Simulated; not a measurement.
## The (011) surface of theta Al2O3 (a metastable polymorph) in its 1x1 cell (cut with top plane 2 O, bottom plane 2 O), outermost plane spacing 0.11 Å in the ideal cut (in the relaxation 6 Al–Al, 8 Al–O bonds formed; 12 Al–O bonds broke)

The numbers are results of r2SCAN, at the PBE geometry (plane waves to 500 eV, PAW), not measurements.

Set-up: 90 atoms, Al36O54, 11.3 Å thick at the start; mesh 4x3x1; 0.025 eV smearing; dipole correction on; single point; on the structure that PBE left under its start's symmetry; no spin, no spin-orbit, no U.

```
Item                                                                   Result
-----------------------------------------------  ----------------------------
gap of the slab on its k-mesh                                         3.35 eV
highest filled level below the top vacuum level                       6.74 eV
cost                                             very roughly 26 core-minutes
```
